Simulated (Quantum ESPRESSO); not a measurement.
# σxx against uniaxial strain in rock-salt YN (space group 225): C11 (Quantum ESPRESSO, LDA)

```
CELL_PARAMETERS angstrom
      0.00000     2.41076     2.41076
      2.37460     0.00000     2.41076
      2.37460     2.41076     0.00000
ATOMIC_POSITIONS crystal
  Y  0.00000 0.00000 0.00000
  N  0.50000 0.50000 0.50000
```

Level of theory: LDA (PZ), GBRV 1.5 ultrasoft (LDA) pseudopotentials (plane waves; Quantum ESPRESSO). Settings: ecutwfc = 52 Ry; ecutrho = 416 Ry; occupations = smearing; smearing = fermi-dirac; degauss = 0.000734986 Ry; potentials = {Y: y_lda_v1.4.uspp.F.UPF, N: n_lda_v1.2.uspp.F.UPF}; K_POINTS = automatic 14 14 14 0 0 0; conv_thr = 1e-10 Ry; mixing_beta = 0.5. The cell above is the first row's. The rows stretch one cube axis (x) by the strain ε and hold the other two. Stress is positive in tension. In all rows fractional positions and the k mesh are held.

```
ε (%)  σxx (GPa)
-----  ---------
-1.5           ?
-1.0       -3.81
-0.5       -1.77
0.0         0.15
0.5         1.97
1.0         3.68
1.5         5.28
2.0         6.79
```

Taking a parabola for σxx over the 7 complete rows: Least squares gives σxx = 0.150 + 3.7436·ε - 0.2129·ε². Residuals (row less fit): -0.004, 0.005, 0.000, 0.001, -0.001, -0.006, 0.004; standard error 0.005 (degrees of freedom: 4). The slope at ε = 0, 3.7436 GPa per cent, gives C11 ≈ 100 × 3.7436 = 374 GPa, for the static lattice.

Problem. Estimate the missing σxx (ε = -1.5); what did the run itself give?

Solution. σxx = 0.150 + 3.7436 × (-1.5) - 0.2129 × (-1.5)² = -5.944 GPa. The calculation gives -5.99 GPa, 0.046 GPa below the prediction (0.4 % of the range of σxx in the table). The row lies outside the fitted rows, so this is an extrapolation. From the scatter of the fitted rows alone, a prediction at this place has a standard error of 0.009 GPa, so the miss is 5.0 times that.

Carrying the step between the two nearest rows on in a straight line would have given -5.85, off by 0.14; series whose last step already gives the withheld value aren't shown. The reference cell has the volume at which an earlier scan in this program and functional put its minimum by a fit. The runs keep the symmetry of the cell, so they don't test it for distortions. The unstrained cell stands at a pressure of -0.15 GPa, and the constants belong to that pressure. By symmetry this strain leaves no force on the atoms; the largest in the rows is 0.000 eV/Å. Without a gap such slopes are sensitive to mesh and smearing. Cutoffs and mesh are single choices, not tested for convergence of this quantity. Series with a scatter that would blur these digits, or in which a gap closes, are not shown. Strain series were run only where this level's volume lies within 10 % of a first guess from the measured size.

Terms beyond the fitted order, or numerical noise in single rows, can give a miss of this size; the table doesn't tell which.
